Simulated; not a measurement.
**MgTe (model structure, started from the litharge type, P4/nmm, No. 129, 4 atoms in the cell): equilibrium lattice constant a by level of theory**

No measured value is used here. The cell is tetragonal and layered, and both a and c were relaxed. The layer spacing c differs far more than a: 6.30 Å with PBE, 4.92 Å with PBEsol and 4.18 Å with PBE-D3(BJ). The values of a thus belong to clearly different geometries of the same symmetry.

| level (code) | value (Å) |
|---|---|
| PBE | 5.672 |
| PBEsol | 5.595 |
| PBE-D3(BJ) | 5.534 |

The program's density-functional and Hartree–Fock values are scalar-relativistic unless marked +SOC, with PAW data made under PBE.

A model structure was made by putting elements into a prototype or built by hand; it is no filed structure, need not be a known phase, and can be a saddle point held by its symmetry.

The program is a first-principles code.
